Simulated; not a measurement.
Here is the system:

```yaml
crystal:
  lattice:
    - [4.64527, 0.00000, 0.00000]
    - [0.00000, 4.64527, 0.00000]
    - [0.00000, 0.00000, 24.85410]
  atoms:
    - { symbol: Te, position: [0.25000, 0.75000, 0.29935] }
    - { symbol: Pb, position: [0.75000, 0.25000, 0.31023] }
    - { symbol: Te, position: [0.75000, 0.25000, 0.43365] }
    - { symbol: Pb, position: [0.25000, 0.75000, 0.42423] }
    - { symbol: Te, position: [0.25000, 0.75000, 0.56635] }
    - { symbol: Pb, position: [0.75000, 0.25000, 0.57577] }
    - { symbol: Te, position: [0.75000, 0.25000, 0.70065] }
    - { symbol: Pb, position: [0.25000, 0.75000, 0.68977] }
```

No spin polarisation.

All numbers come from Kohn–Sham DFT with the PBE functional, run with PAW and 420 eV plane waves, no SOC, earlier PAW set. Γ-centred 7×7×1 mesh, Fermi–Dirac width 0.05 eV. The cell is a slab with vacuum along z.

Q: Predict the gap character.

A: Direct at k = (0, 0.429, 0) in the run's primitive reciprocal basis.

Q: Predict the band gap.

A: 1.19 eV.

Q: Estimate the layer's space group (with vacuum).

A: P4/nmm (No. 129).

Spin-orbit coupling, missing from the scalar runs, can matter with Pb and Te. No phonon test of stability was made. The cell was made from PbTe in the rock salt structure (space group Fm-3m, No. 225) by this change: a free-standing slab of 4 layers (8 atoms, 2 a layer) is cut normal to the z axis, with 15 Å of vacuum and the in-plane cell held at bulk.
